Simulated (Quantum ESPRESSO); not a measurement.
Quick settings and what they miss: PtS (P4_2/mmc, 4 atoms in the cell)

Self-consistent single point.

```xyz
4
Lattice="3.4337 0.0000 0.0000 0.0000 3.4337 0.0000 0.0000 0.0000 6.0099" Properties=species:S:1:pos:R:3 pbc="T T T"
Pt     1.7168     0.0000     3.0049
Pt     0.0000     1.7168     0.0000
S      0.0000     0.0000     4.5074
S      0.0000     0.0000     1.5025
```

Level of theory: PBEsol, GBRV 1.5 ultrasoft (PBESOL) pseudopotentials (plane waves; Quantum ESPRESSO 7.5).

Base settings: ecutwfc = 40 Ry; ecutrho = 320 Ry; occupations = smearing; smearing = fd; degauss = 0.00147 Ry; potentials = {Pt: pt_pbesol_v1.4.uspp.F.UPF, S: s_pbesol_v1.4.uspp.F.UPF}; K_POINTS = automatic 10 10 6 0 0 0; conv_thr = 1e-10 Ry.

Tight run (finer mesh or higher cutoff; not a proven limit): ecutwfc: 40 Ry → 56 Ry; ecutrho: 320 Ry → 448 Ry; conv_thr: 1e-10 Ry → 7.3e-11 Ry; K_POINTS: automatic 10 10 6 0 0 0 → automatic 14 14 9 0 0 0. It gave top of the valence band (on the code's own zero) 12.78 eV; gap on the k-point mesh 0.67 eV; pressure 5.37 GPa.

Quick runs, as changes from the base:
- A: the base itself
- B: ecutwfc: 40 Ry → 32 Ry; ecutrho: 320 Ry → 256 Ry; conv_thr: 1e-10 Ry → 7.3e-05 Ry; K_POINTS: automatic 10 10 6 0 0 0 → automatic 2 2 2 1 1 1
- C: ecutwfc: 40 Ry → 24 Ry; ecutrho: 320 Ry → 192 Ry; smearing: fd → cold; degauss: 0.00147 Ry → 0.036749 Ry; pseudopotentials: {Pt: pt_pbesol_v1.4.uspp.F.UPF, S: s_pbesol_v1.4.uspp.F.UPF} → {Pt: pt_lda_v1.4.uspp.F.UPF, S: s_lda_v1.4.uspp.F.UPF}; K_POINTS: automatic 10 10 6 0 0 0 → automatic 3 3 3 1 1 1 [LDA (PZ)]
- D: ecutwfc: 40 Ry → 24 Ry; ecutrho: 320 Ry → 192 Ry; degauss: 0.00147 Ry → 0.0099958 Ry; pseudopotentials: {Pt: pt_pbesol_v1.4.uspp.F.UPF, S: s_pbesol_v1.4.uspp.F.UPF} → {Pt: pt_lda_v1.4.uspp.F.UPF, S: s_lda_v1.4.uspp.F.UPF}; K_POINTS: automatic 10 10 6 0 0 0 → automatic 6 6 6 0 0 0 [LDA (PZ)]
- E: ecutwfc: 40 Ry → 20 Ry; ecutrho: 320 Ry → 160 Ry; pseudopotentials: {Pt: pt_pbesol_v1.4.uspp.F.UPF, S: s_pbesol_v1.4.uspp.F.UPF} → {Pt: pt_lda_v1.4.uspp.F.UPF, S: s_lda_v1.4.uspp.F.UPF}; K_POINTS: automatic 10 10 6 0 0 0 → automatic 2 2 2 0 0 0 [LDA (PZ)]…
- F: ecutwfc: 40 Ry → 32 Ry; ecutrho: 320 Ry → 256 Ry; K_POINTS: automatic 10 10 6 0 0 0 → automatic 6 6 6 0 0 0

Energies are extrapolated to zero smearing width, which holds to low order in the width alone (under cold and Methfessel-Paxton smearing the free energy itself is taken).

Dashes: pressure of B, not trusted under this conv_thr with d or f elements; gap of B, left out as unsure on this mesh or at this smearing; time of B, C, D, E, under 30 s; energy of C, D, E, another energy zero; gap of C, D, no gap found.

Gaps are read on each run's own mesh, which may miss the band edges.

† marks runs with another functional, U, potentials or spin treatment: their distance from the tight run is not a convergence error alone.

The count of work is k-points × plane waves × bands × iterations; it is no time. Core times come from one kind of shared machine and are given to one figure; runs under 30 s give none.

The starting cell comes from a database of computed structures (which also holds hypothetical and non-ambient phases and stackings), without a prior relaxation at this level. Its lattice was rescaled by a random factor within 2.5 % of one. Spin-orbit coupling is off. In the base run, with a pressure of about 5 GPa the cell is away from its equilibrium volume at this level.

| run | energy less tight (meV/atom) | pressure less tight (GPa) | gap on the mesh less tight (eV) | count of work / tight | core time / tight (rough) |
|---|---|---|---|---|---|
| A | 11.5 | -0.33 | -0.001 | 0.29 | 0.4 |
| B | -54.3 | – | – | 0.0012 | – |
| C† | – | -39.59 | – | 0.0086 | – |
| D† | – | -40.60 | – | 0.053 | – |
| E† | – | -138.92 | -0.189 | 0.0074 | – |
| F | 22.5 | -0.14 | -0.003 | 0.098 | 0.1 |

Among the runs at the tight run's level, the energy misses run from 11.5 to 54.3 meV/atom.
